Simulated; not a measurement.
A frame of ab initio MD of molten Hf37O74 on monolayer 1H MoS2 (0001), 606 fs into this leg, kinetic temperature 3596 K, at a set volume with crystal atoms held. The leg lasts 0.6 ps and starts with fresh velocities, so the frame isn't in equilibrium. It is a model cell: composition and starting density were chosen by hand.

```
CELL_PARAMETERS angstrom
      9.55400     0.00000     0.00000
      0.00000    11.03200     0.00000
      0.00000     0.00000    22.35231
ATOMIC_POSITIONS crystal
  Mo 0.00000 0.16670 0.08335
  Mo 0.16663 0.41670 0.08335
  Mo 0.00000 0.66670 0.08335
  Mo 0.16663 0.91670 0.08335
  Mo 0.33337 0.16670 0.08335
  Mo 0.50000 0.41670 0.08335
  Mo 0.33337 0.66670 0.08335
  Mo 0.50000 0.91670 0.08335
  Mo 0.66663 0.16670 0.08335
  Mo 0.83337 0.41670 0.08335
  Mo 0.66663 0.66670 0.08335
  Mo 0.83337 0.91670 0.08335
  S  0.16663 0.08330 0.01342
  S  0.00000 0.33330 0.01342
  S  0.16663 0.58330 0.01342
  S  0.00000 0.83330 0.01342
  S  0.50000 0.08330 0.01342
  S  0.33337 0.33330 0.01342
  S  0.50000 0.58330 0.01342
  S  0.33337 0.83330 0.01342
  S  0.83337 0.08330 0.01342
  S  0.66663 0.33330 0.01342
  S  0.83337 0.58330 0.01342
  S  0.66663 0.83330 0.01342
  S  0.16663 0.08330 0.15323
  S  0.00000 0.33330 0.15323
  S  0.16663 0.58330 0.15323
  S  0.00000 0.83330 0.15323
  S  0.50000 0.08330 0.15323
  S  0.33337 0.33330 0.15323
  S  0.50000 0.58330 0.15323
  S  0.33337 0.83330 0.15323
  S  0.83337 0.08330 0.15323
  S  0.66663 0.33330 0.15323
  S  0.83337 0.58330 0.15323
  S  0.66663 0.83330 0.15323
  Hf 0.95462 0.93694 0.79479
  Hf 0.28106 0.03226 0.48519
  Hf 0.62313 0.84575 0.84788
  Hf 0.77620 0.42298 0.55610
  Hf 0.73854 0.55294 0.39288
  Hf 0.84695 0.90623 0.39639
  Hf 0.60152 0.06194 0.76261
  Hf 0.22115 0.52951 0.55189
  Hf 0.93016 0.58164 0.68416
  Hf 0.95818 0.24836 0.31748
  Hf 0.58468 0.03482 0.27741
  Hf 0.71728 0.30843 0.80669
  Hf 0.83621 0.61241 0.89922
  Hf 0.25121 0.22496 0.34644
  Hf 0.07745 0.27277 0.57552
  Hf 0.43206 0.63740 0.26786
  Hf 0.10594 0.50500 0.84684
  Hf 0.51684 0.56837 0.84508
  Hf 0.31230 0.90939 0.88078
  Hf 0.23269 0.85388 0.33818
  Hf 0.75934 0.87079 0.64819
  Hf 0.39381 0.77035 0.61323
  Hf 0.55459 0.34389 0.31231
  Hf 0.16673 0.55430 0.34561
  Hf 0.11548 0.02778 0.65209
  Hf 0.09960 0.18989 0.89584
  Hf 0.57047 0.52766 0.67687
  Hf 0.75801 0.18458 0.65043
  Hf 0.03774 0.27292 0.73336
  Hf 0.42007 0.38206 0.47258
  Hf 0.67268 0.12441 0.50820
  Hf 0.35186 0.30249 0.82455
  Hf 0.43042 0.28018 0.63367
  Hf 0.44196 0.71832 0.42771
  Hf 0.32716 0.84088 0.75751
  Hf 0.73537 0.77011 0.50180
  Hf 0.07457 0.77755 0.55496
  O  0.73253 0.00349 0.33437
  O  0.61201 0.43659 0.74338
  O  0.10333 0.39134 0.32005
  O  0.99400 0.38698 0.65284
  O  0.21234 0.67835 0.50403
  O  0.96797 0.92466 0.61911
  O  0.80906 0.28613 0.72360
  O  0.54582 0.22779 0.78818
  O  0.52606 0.76544 0.33103
  O  0.50820 0.88885 0.91600
  O  0.39908 0.70089 0.74001
  O  0.68844 0.40514 0.39341
  O  0.95974 0.24572 0.39801
  O  0.87258 0.43031 0.89352
  O  0.56030 0.84973 0.65217
  O  0.42341 0.95681 0.31024
  O  0.84787 0.79412 0.84867
  O  0.62150 0.34929 0.50810
  O  0.87054 0.26808 0.53540
  O  0.71993 0.02012 0.82538
  O  0.07792 0.43818 0.52038
  O  0.33110 0.89394 0.40911
  O  0.39251 0.50723 0.33062
  O  0.45900 0.13064 0.51102
  O  0.43504 0.21108 0.27518
  O  0.00346 0.99872 0.42920
  O  0.89875 0.57095 0.33699
  O  0.57543 0.50739 0.27320
  O  0.27625 0.90222 0.67985
  O  0.75544 0.95886 0.49977
  O  0.75381 0.54593 0.64738
  O  0.97771 0.47364 0.76230
  O  0.14096 0.35211 0.89540
  O  0.95681 0.83368 0.49822
  O  0.75546 0.74030 0.42230
  O  0.53711 0.76852 0.50698
  O  0.53988 0.17224 0.69285
  O  0.64213 0.59003 0.92893
  O  0.01658 0.00182 0.87151
  O  0.24629 0.27200 0.76076
  O  0.02902 0.84540 0.34193
  O  0.22664 0.21005 0.66908
  O  0.23680 0.45123 0.44590
  O  0.25927 0.12350 0.41804
  O  0.09184 0.62466 0.60983
  O  0.79348 0.04574 0.70695
  O  0.04894 0.79189 0.77268
  O  0.18871 0.14240 0.53583
  O  0.52036 0.90913 0.77148
  O  0.74355 0.22911 0.29714
  O  0.35053 0.01521 0.81841
  O  0.30796 0.19786 0.88143
  O  0.80571 0.74644 0.72731
  O  0.60797 0.38091 0.61973
  O  0.65794 0.05744 0.58998
  O  0.45084 0.60568 0.60270
  O  0.60075 0.41059 0.86497
  O  0.02842 0.63763 0.88734
  O  0.24433 0.69851 0.28371
  O  0.52980 0.57990 0.44269
  O  0.05944 0.03320 0.73094
  O  0.66132 0.66438 0.82735
  O  0.39830 0.42260 0.68071
  O  0.10732 0.14138 0.28704
  O  0.33502 0.75314 0.85054
  O  0.41126 0.29072 0.37696
  O  0.30680 0.48406 0.83572
  O  0.32877 0.34419 0.55863
  O  0.98533 0.18035 0.63334
  O  0.80573 0.57078 0.49072
  O  0.26458 0.88218 0.56820
  O  0.05185 0.24049 0.81775
  O  0.78710 0.73597 0.58881
  O  0.28012 0.66723 0.39993
```

These are PBE, scalar-relativistic without spin-orbit coupling (plane waves to 420 eV, PAW) values and carry that method's errors. Sampling: the zone centre alone; Fermi-Dirac width 0.1 eV; no spin polarisation.

Task: Predict the force on each atom.

Result: 
```tsv
atom	Fx	Fy	Fz
Mo1	-0.05	-0.10	0.36
Mo2	0.16	-0.16	-0.07
Mo3	0.15	0.05	0.11
Mo4	-0.22	-0.21	0.14
Mo5	-0.05	0.11	0.15
Mo6	-0.08	-0.16	0.08
Mo7	-0.20	-0.18	0.17
Mo8	0.10	-0.21	-0.29
Mo9	0.12	0.02	-0.08
Mo10	-0.12	-0.35	-0.08
Mo11	-0.13	-0.03	-0.04
Mo12	0.10	-0.20	0.02
S13	0.12	0.11	-0.11
S14	-0.10	-0.07	0.17
S15	0.14	-0.05	0.14
S16	-0.04	0.01	0.02
S17	0.01	0.12	0.24
S18	0.09	0.12	0.14
S19	-0.23	0.04	0.41
S20	-0.31	0.14	0.20
S21	-0.07	0.08	-0.02
S22	-0.01	0.06	0.04
S23	0.29	0.26	1.20
S24	0.23	-0.04	0.45
S25	-0.02	0.09	-0.15
S26	-0.04	0.05	0.00
S27	-0.01	-0.07	-0.09
S28	0.02	0.08	-0.02
S29	0.29	-0.24	0.14
S30	-0.08	0.06	-0.05
S31	-0.18	0.21	-0.44
S32	0.06	0.10	-0.05
S33	-0.10	0.01	0.03
S34	0.05	0.06	-0.06
S35	0.04	0.03	-0.08
S36	-0.04	0.34	0.25
Hf37	-1.54	-3.02	0.86
Hf38	1.41	-2.39	0.21
Hf39	4.29	-0.31	-1.01
Hf40	-0.80	2.64	-2.73
Hf41	3.78	7.89	0.74
Hf42	4.28	0.87	-1.01
Hf43	-1.36	1.33	-4.18
Hf44	0.53	0.40	-0.08
Hf45	1.04	0.23	1.15
Hf46	-3.21	1.01	-1.13
Hf47	-1.73	1.56	1.66
Hf48	-0.48	4.99	0.23
Hf49	-3.28	-0.22	-1.74
Hf50	-3.12	-1.96	-2.17
Hf51	1.94	2.93	-2.74
Hf52	4.21	0.39	3.39
Hf53	-2.76	-2.41	-1.24
Hf54	-2.86	-3.56	2.47
Hf55	-0.89	1.64	4.33
Hf56	0.30	0.13	-0.02
Hf57	2.11	-2.49	1.22
Hf58	1.81	3.32	0.79
Hf59	2.19	0.64	0.75
Hf60	-0.13	-0.08	1.31
Hf61	3.13	-0.28	-1.24
Hf62	0.05	-2.83	0.74
Hf63	-4.63	1.37	-0.25
Hf64	-0.49	-0.73	0.51
Hf65	2.56	0.82	-3.70
Hf66	-0.01	-0.26	-2.85
Hf67	-0.22	-0.60	1.47
Hf68	5.01	3.84	-1.83
Hf69	-2.71	-0.02	2.56
Hf70	3.22	7.27	-0.66
Hf71	-4.35	3.02	0.72
Hf72	1.59	-0.92	5.86
Hf73	0.68	1.16	1.24
O74	-0.08	-1.16	0.64
O75	1.92	-0.69	5.13
O76	1.67	-1.17	0.00
O77	0.17	2.24	-0.76
O78	0.12	0.04	1.76
O79	0.17	-0.92	-0.40
O80	0.20	-1.21	1.45
O81	-0.47	0.04	3.30
O82	-1.42	-3.56	-0.62
O83	-0.53	0.71	-0.91
O84	2.85	-6.13	-2.53
O85	-3.59	-8.82	-1.81
O86	0.78	-0.64	0.80
O87	0.27	1.48	-2.02
O88	-1.93	-0.62	-1.10
O89	-0.02	1.72	-2.20
O90	-2.34	1.50	1.78
O91	-0.06	-0.64	-0.04
O92	-0.77	-1.08	1.35
O93	2.10	-0.65	2.37
O94	-2.88	-1.99	2.57
O95	-0.26	0.67	3.21
O96	-3.93	0.11	-0.47
O97	1.36	-0.56	-1.28
O98	0.59	-0.79	0.30
O99	-0.95	0.13	-0.27
O100	1.50	-0.32	1.00
O101	2.49	-0.94	-1.68
O102	-0.35	-0.05	-1.43
O103	-1.71	1.58	-2.77
O104	4.06	-0.41	-1.86
O105	1.31	0.60	0.38
O106	0.16	4.53	1.30
O107	-0.78	-0.76	-2.03
O108	0.20	1.67	-5.50
O109	-2.83	1.42	1.85
O110	1.58	-0.41	-3.42
O111	-2.26	0.76	-0.33
O112	2.47	1.56	0.83
O113	-1.77	0.59	-1.34
O114	-0.70	0.23	0.61
O115	-0.48	-0.80	-3.59
O116	3.12	-0.40	-0.36
O117	-0.60	1.70	-2.52
O118	-0.81	0.08	1.79
O119	-1.81	-0.86	-0.29
O120	2.98	0.71	-0.11
O121	-2.25	0.32	1.98
O122	1.54	-3.34	-0.02
O123	-1.93	0.77	-0.73
O124	-0.97	-0.77	-0.32
O125	-1.63	-5.41	4.71
O126	0.50	0.39	-3.87
O127	2.25	-1.81	-0.77
O128	1.64	2.45	0.84
O129	-1.09	-0.57	-0.18
O130	-0.90	-1.13	-1.77
O131	3.90	0.94	0.64
O132	-2.07	-0.69	0.29
O133	1.67	-7.17	0.95
O134	-0.48	1.68	2.03
O135	1.63	2.30	-2.16
O136	-1.25	-0.74	-0.68
O137	0.81	0.07	0.90
O138	0.70	-0.93	-0.86
O139	4.50	2.83	3.93
O140	1.88	1.37	-0.27
O141	-0.10	1.78	-1.49
O142	-3.81	-3.72	2.76
O143	-0.79	-1.94	1.27
O144	-1.48	0.50	-1.56
O145	-4.02	-1.17	-0.46
O146	0.90	1.36	1.23
O147	-7.24	-1.33	-3.62
```
(forces in eV/Å)
